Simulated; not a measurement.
The reference is Mg₂Sn (space group Fm-3m, No. 225; relaxed with 0.1 eV smearing).

```xyz
3
Lattice="0.0000 3.3736 3.3736 3.3736 0.0000 3.3736 3.3736 3.3736 0.0000" Properties=species:S:1:pos:R:3 pbc="T T T"
Mg     1.6868     1.6868     1.6868
Mg     5.0603     5.0603     5.0603
Sn     0.0000     0.0000     0.0000
```

Cartesian axes are those of the cell as printed.

Level of theory: PBEsol, without spin-orbit coupling.

Base values:

```
Quantity                         Value
-----------------------------  -------
Shortest interatomic distance  2.922 Å
Band gap                          zero
```

It is then changed as follows: uniaxial strain ε_zz = +0.50 %, all other strain components held at zero; the atoms relax in the strained cell.

### Question
What happens to the stress?

### Answer
The stress (xx, yy, zz, yz, xz, xy; compression positive) is (-0.1, -0.1, -0.4, 0.0, 0.0, 0.0) GPa.

### Question
How does this affect the energy relative to the base?

### Answer
The energy is nearly the same.

### Question
What does the calculation give for the shortest interatomic distance after the change?

### Answer
The shortest interatomic distance grows by 0.0049 Å to 2.926 Å.

### Question
How does this affect the band gap?

### Answer
The band gap stays zero.

Stability against distortions was not tested.
